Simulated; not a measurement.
**GeF4: element substitutions**

Base system: GeF$_{4}$ (space group I-43m, No. 217; a = 5.846 Å).

Each row replaces one element on all its sites; cell and atoms are relaxed.

Method: DFT with PBE, PAW potentials and a 420 eV plane-wave cutoff, without spin-orbit coupling.

| change | shortest interatomic distance | band gap |
|---|---|---|
| base | 1.714 Å | 5.70 eV |
| Ge → Fe | 1.743 Å | zero |
| Ge → Co | 1.750 Å | 1.34 eV |
| F → Cl | 2.139 Å | 4.17 eV |

Whether these cells are dynamically stable was not tested. As relaxed here, FeF4, CoF4 and GeCl4 are hypothetical phases, not in the database extracts checked. No Hubbard U is applied and the magnetic state is the run's own (FeF4 ferromagnetic; CoF4 ferromagnetic); small cells can't hold the antiferromagnetic order that many such compounds have, so gaps and moments can be off. Where the two band edges lie in opposite spin channels, the gap is a spin-flip gap.
